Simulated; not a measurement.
Base system: P (space group Cmce, No. 64; layered, stacked along the Cartesian y axis; relaxed with 0.1 eV smearing). This is black phosphorus as this level relaxes it: a metal, much denser than the real semiconductor, so its response to strain is that of the overbound cell.

```
CELL_PARAMETERS angstrom
      1.67551    -4.94381     0.00000
      1.67551     4.94381     0.00000
      0.00000     0.00000     3.81917
ATOMIC_POSITIONS crystal
  P  0.88864 0.11136 0.05630
  P  0.11136 0.88864 0.94370
  P  0.38864 0.61136 0.44370
  P  0.61136 0.38864 0.55630
```

Cartesian axes are those of the cell as printed.

Calculations: PBEsol-D3(BJ) (PAW; 420 eV plane waves; no spin-orbit coupling), earlier PAW set.

Strains are applied to the cell and any free atomic positions relax.

One change was made to it. Results:

| quantity | base | after |
|---|---|---|
| pressure (mean of the normal stresses, compression positive) | 0.0 GPa | 1.4 GPa |
| energy relative to the base (free energy F) | 0 meV/atom | +5.6 meV/atom |

Problem. What was done to the base?
A) uniaxial strain ε_xx = +0.14 %
B) isotropic strain −3.57 %
C) strain tensor (xx, yy, zz, yz, xz, xy) = (−0.59, +0.82, +1.01, −0.67, −0.09, +0.92) %
D) strain tensor (xx, yy, zz, yz, xz, xy) = (−2.01, +0.53, −0.26, −0.47, −0.94, −0.43) %

Solution. D, strain tensor (xx, yy, zz, yz, xz, xy) = (−2.01, +0.53, −0.26, −0.47, −0.94, −0.43) %. For comparison, the energy relative to the base in the other runs: strain tensor (xx, yy, zz, yz, xz, xy) = (−0.59, +0.82, +1.01, −0.67, −0.09, +0.92) % gives +1.0 meV/atom; uniaxial strain ε_xx = +0.14 % gives 0.0 meV/atom; isotropic strain −3.57 % gives +33 meV/atom.

Whether these cells are dynamically stable was not tested.
